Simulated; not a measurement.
Levels about the gap of amorphous Hf18O41Ta2 (61 atoms in a cell of 791 Å³, 8.88 g/cm³; zone centre alone, so wide bands show as single levels with stretches between that a denser mesh fills), at the geometry that PBE relaxed, where it gives -2.6 GPa on a denser mesh. The participation number counts the atoms over which a state spreads; weights are charges in smoothed Voronoi cells. The levels come from a single point, so bond lengths are those of that geometry. Method of the levels: PBE, scalar-relativistic without spin-orbit coupling. Sampling: the zone centre alone; Fermi-Dirac width 0.02 eV; no spin polarisation. At PBE the levels at both edges of the gap spread over fewer than 10 atoms (as band-tail or defect states do), and the nearest levels that spread over more than 10 atoms lie 4.0 eV apart at the zone centre. The line at 10 atoms is a choice, and the filled levels next to the gap lie close to it on both sides.

It comes from a melt-quench run on a machine-learned potential (CHGNet), relaxed afterwards by DFT. O atoms were pushed apart under 1.9 Å during the dynamics, to hinder bonds among them. The hot cell started wider than the set density and was brought back towards it in steps. It is the lowest in DFT energy of 2 quenches. It is a model cell: composition and starting density were chosen by hand, and all elements were melted together. No dispersion term was used. Its density started from a set value of 8.88 and ended at 8.88 g/cm³. Cooling (nominally 300 K/ps over its main leg) ran many orders faster than in experiment, which tends to leave more defects and strain. Values belong to this one cell and scatter from quench to quench. The volume was held where the preparation left it and the shape relaxed, at a PBE pressure of -2.6 GPa (tension). Stress components on the final sampling reach 2.6 GPa.

```csv
"E - E(highest filled), eV",filling,participation number,largest on,weight O,weight Hf,weight Ta
-0.55,filled,13.1,"O, 3 neighbours",0.95,0.05,0.00
-0.45,filled,18.0,"O, 2 neighbours",0.94,0.06,0.00
-0.43,filled,14.3,"O, 2 neighbours",0.95,0.05,0.00
-0.33,filled,17.8,"O, 3 neighbours",0.94,0.05,0.00
-0.22,filled,9.7,"O, 3 neighbours",0.95,0.05,0.00
-0.13,filled,10.7,"O, 2 neighbours",0.95,0.04,0.00
0.00,filled,9.1,"O, 3 neighbours",0.96,0.04,0.00
3.56,empty,5.3,"Ta, 6 neighbours",0.38,0.15,0.47
3.66,empty,9.1,"Ta, 6 neighbours",0.38,0.18,0.44
3.89,empty,16.1,"Hf, 6 neighbours",0.45,0.48,0.07
3.96,empty,24.8,"Hf, 7 neighbours",0.39,0.47,0.13
4.06,empty,8.1,"Ta, 6 neighbours",0.35,0.28,0.37
4.27,empty,10.3,"Ta, 6 neighbours",0.38,0.32,0.30
4.36,empty,30.4,"Hf, 7 neighbours",0.37,0.53,0.10
```

Most localised among these is the empty level at +3.56 eV, on a Ta atom, which has 6 neighbours (O 1.87 Å, O 1.95 Å, O 1.99 Å, O 2.02 Å, O 2.07 Å, O 2.32 Å).
